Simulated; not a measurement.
Start from RbBr in the rock salt structure (space group Fm-3m, No. 225).

```xyz
2
Lattice="0.0000 3.5089 3.5089 3.5089 0.0000 3.5089 3.5089 3.5089 0.0000" Properties=species:S:1:pos:R:3 pbc="T T T"
Rb     0.0000     0.0000     0.0000
Br     3.5089     3.5089     3.5089
```

Cartesian axes are those of the cell as printed.

Method: PBE (PAW; 420 eV plane waves; spin-orbit coupling left out).

Base values:

| Quantity | Value |
|---|---|
| Band gap | 4.19 eV |
| Shortest interatomic distance | 6.631 bohr |
| Gap character | direct at Γ |

It is then changed as follows: biaxial strain +0.42 %, plane normal [111], relaxed out of plane (Cartesian); in-plane vectors clamped, the third vector and the atoms free.

Q: What happens to the out-of-plane strain?

A: The out-of-plane strain amounts to -0.43 %.

Q: How does this affect the band gap?

A: The band gap decreases by 0.02 eV (4.19 eV → 4.17 eV).

Q: What happens to the shortest interatomic distance?

A: The shortest interatomic distance increases by 0.009 bohr (6.631 bohr → 6.640 bohr).

Q: What does the calculation give for the gap character after the change?

A: The gap character remains direct at Γ.

No phonon test of stability was made. Labels are those of the standard path for the cell's own space group.
